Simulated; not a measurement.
## LaAlO3 with two functionals, Li interstitial (started 1.64 Å from the nearest host atom)

Consider a 15-atom supercell of LaAlO₃ in the cubic perovskite structure (space group Pm-3m, No. 221; a = 3.812 Å) at its relaxed geometry.

(Cell as relaxed with PBE.)

Levels (PAW): PBE (420 eV, without spin-orbit coupling); r2SCAN (500 eV, without spin-orbit coupling).

Each level relaxes its own structure.

Modification: one Li atom is added in an open site, starting 1.65 Å from the nearest host atom, atoms relaxed at fixed cell, starting from a slightly rattled geometry.

```tsv
quantity	PBE	r2SCAN
pressure	11.2 GPa	…
final site of the added atom	4 O at 1.88 Å (square planar)	…
largest displacement of a host atom from its site in the perfect cell	0.41 Å	…
```

### Question
Given the PBE results, estimate those of r2SCAN.

### Answer

- pressure, r2SCAN: 11.7 GPa
- final site of the added atom, r2SCAN: 4 O at 1.86 Å (square planar)
- largest displacement of a host atom from its site in the perfect cell, r2SCAN: 0.39 Å

PBE's pressure lies 0.5 GPa below r2SCAN's; they disagree on the final site of the added atom. Neither level is exact; r2SCAN is the comparison here, not a measurement.

Other magnetic orders, which the real material may have, were not ruled out. The cell is small, so the values are those of an ordered compound at a high defect concentration; dilute-limit values will differ. A case with no gap was solved on a k-mesh chosen for an insulator, which is coarse for it. Starting moments died away, wholly or in part, for Li interstitial (started 1.65 Å from the nearest host atom) and Li interstitial (started 1.64 Å from the nearest host atom); another magnetic solution may exist. Many cubic perovskites are stable only at high temperature; tilts and polar distortions were not tested.
